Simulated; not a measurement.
Terminations of the (111)B surface of zinc-blende GaAs (As plane on top), measured from the surface '2x2 with 3 H on 4 top atoms'. Atoms come from or go to: Al: fcc Al, As: rhombohedral As, C: graphite, Ga: alpha gallium, H: ½ H2(g), Mg: hcp Mg, O: ½ O2(g). ΔE is the energy of forming the row's surface from that one (negative: more stable at these reservoirs); the vacuum level's shift is aligned on the shared bottom. No zero-point or thermal terms. These are constructed structures in small cells; real faces may alloy, dewet or reconstruct in larger ones, and not all known structures of the face are among them. Slabs of about 14 Å, Fermi-Dirac smearing of 0.025 eV. Bottom of the slabs: H caps. Relaxed from the named starts with such symmetry as they have, on meshes of like density; energies extrapolated to zero smearing; spin only where a row says so; no spin-orbit coupling, no U. Brackets mark spin-polarised runs, whose order is one that fits the cell. Where a second, spin-polarised start was run, the lower counts. A dash marks a value that is undefined for that row (no clear gap, or no work function of a gapped slab) or was not read reliably on its mesh.

Calculation: PBE (plane waves to 420 eV, PAW).

```csv
surface,atoms added per 1x1,ΔE per 1x1 (eV),slab gap (eV),shift of the vacuum level (eV),work function (eV)
"2x2 As adatom at T1 [spin, 0.5 μB a cell]","+0.25 As, -0.75 H",0.79,–,0.56,5.20
2x2 As adatom at H3,"+0.25 As, -0.75 H",0.41,–,0.15,–
2x2 Ga adatom at T4,"+0.25 Ga, -0.75 H",0.33,–,0.24,–
"H on every top atom [spin start, no net moment]",+0.25 H,0.23,–,-1.16,–
"2x2 Mg adatom at H3 [spin, 0.6 μB a cell]","-0.75 H, +0.25 Mg",___,–,-0.33,4.26
"Ga trimer, 2x2 (3 Ga–Ga bonds formed; 3 Ga–Ga bonds broke)","+0.75 Ga, -0.75 H",0.34,0.66,-0.29,–
2x2 with 3 OH on 4 top atoms (like top atoms buckled by 0.3 Å),+0.75 O,-1.45,0.60,0.63,–
"2x2 cell from a buckled start [spin, 1.0 μB a cell]",-0.75 H,0.62,–,0.73,–
"2x2 O adatom at H3 (1 As–Ga bonds broke) [spin start, no net moment]","-0.75 H, +0.25 O",0.55,–,0.49,5.07
2x2 Ga adatom at H3,"+0.25 Ga, -0.75 H",0.33,–,0.13,–
"CH3 on every top atom [spin start, no net moment]","+1 C, +2.25 H",-0.39,–,-1.78,–
2x2 Al adatom at T4,"+0.25 Al, -0.75 H",0.33,0.27,0.07,–
```

Fill in the missing entries.


- 2x2 Mg adatom at H3 [spin, 0.6 μB a cell], ΔE per 1x1 (eV): 0.22
